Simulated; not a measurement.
The reference is BN (space group P6_3/mmc, No. 194; a = 2.506 Å, c = 6.615 Å; layered, stacked along the Cartesian z axis). Axes: x lies along a and z along c of the hexagonal cell.

Structures relaxed with the program, PBE-D3(BJ), PAW, cutoff 420 eV, no spin-orbit coupling.

Base:

Simulated powder pattern, Mo Kα, λ = 0.71073 Å (kinematic, ideal powder, no thermal factors, no anomalous dispersion; the 14 strongest lines at most, above 2 %, up to 2θ = 40°):

```json
[
 {"2θ (°)": "12.34", "I/Imax (%)": "100", "hkl": "(002)"},
 {"2θ (°)": "18.85", "I/Imax (%)": "18", "hkl": "(100)"},
 {"2θ (°)": "19.84", "I/Imax (%)": "5.8", "hkl": "(101)"},
 {"2θ (°)": "22.59", "I/Imax (%)": "18", "hkl": "(102)"},
 {"2θ (°)": "24.82", "I/Imax (%)": "8.4", "hkl": "(004)"},
 {"2θ (°)": "31.35", "I/Imax (%)": "5.2", "hkl": "(104)"},
 {"2θ (°)": "32.95", "I/Imax (%)": "8.7", "hkl": "(110)"},
 {"2θ (°)": "35.30", "I/Imax (%)": "13", "hkl": "(112)"}
]
```

After one change:

Simulated powder pattern, Mo Kα, λ = 0.71073 Å (kinematic, ideal powder, no thermal factors, no anomalous dispersion; the 14 strongest lines at most, above 2 %, up to 2θ = 40°):

| 2θ (°) | I/Imax (%) |
|---|---|
| 12.34 | 100 |
| 18.59 | 12 |
| 18.85 | 6.3 |
| 19.60 | 4.5 |
| 22.37 | 12 |
| 22.59 | 6.4 |
| 24.82 | 8.4 |
| 31.19 | 3.4 |
| 32.35 | 3.1 |
| 32.80 | 5.8 |
| 34.74 | 4.7 |
| 35.16 | 9.0 |

Which change produced these results?
(A) uniaxial strain ε_xx = +3.00 %
(B) uniaxial strain ε_xx = +0.60 %
(C) uniaxial strain ε_xx = +2.40 %
(D) uniaxial strain ε_xx = +1.80 %

D, uniaxial strain ε_xx = +1.80 %. Its volume per atom is 9.16 Å³ against 9.00 Å³, and its space group is Cmcm (No. 63).

Whether these cells are dynamically stable was not tested.
